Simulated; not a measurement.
Consider KNbO3 (space group P4mm, No. 99; a = 3.969 Å, c = 4.067 Å). Axes: x, y, z lie along a, b, c of the conventional cell.

Method: PBEsol/PAW, scalar-relativistic without spin-orbit coupling.

Before the change:

| Quantity | Result |
|---|---|
| Band gap | 1.57 eV |
| Shortest interatomic distance | 1.860 Å |

The change: uniaxial stress, 8 GPa compression along z, with the cell and atoms free to relax against it.

What happens to the band gap, shortest interatomic distance, energy relative to the base and secant Young's modulus along z?

The band gap falls by 0.044 eV (1.57 eV → 1.52 eV); the shortest interatomic distance increases by 0.083 Å to 1.943 Å; the energy rises by 10 meV/atom; the secant Young's modulus along z is 210 GPa.

Load acts through the strain it causes; cell and atoms are relaxed under it. Stability under load was not tested beyond the relaxation. This is not the structure that KNbO3 has at room temperature and ambient pressure.
